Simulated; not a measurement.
**A computed series for Ta: response to strain**

The reference is Ta in the bcc (W type) structure (space group Im-3m, No. 229; a = 3.320 Å; relaxed with 0.1 eV smearing). Axes: x, y, z lie along the cube axes.

Strains are applied to the cell and any free atomic positions relax; under biaxial strain the out-of-plane vector relaxes too.

The values are results of PBE, PAW, 420 eV (no SOC), not measurements.

Candidates:
(a) biaxial strain −0.63 %, plane normal [001], relaxed out of plane
(b) uniaxial strain ε_yy = +2.69 %
(c) isotropic strain −1.43 %
(d) isotropic strain −2.56 %

Notes on the quantities. energy relative to the base: free energy F.

**Question.** Order them by energy relative to the base, lowest first.

**Answer.** (a) biaxial strain −0.63 %, plane normal [001], relaxed out of plane (+1.1 meV/atom), (b) uniaxial strain ε_yy = +2.69 % (+10 meV/atom), (c) isotropic strain −1.43 % (+21 meV/atom), (d) isotropic strain −2.56 % (+70 meV/atom)

No phonon test of stability was made. The final runs are not spin-polarised.
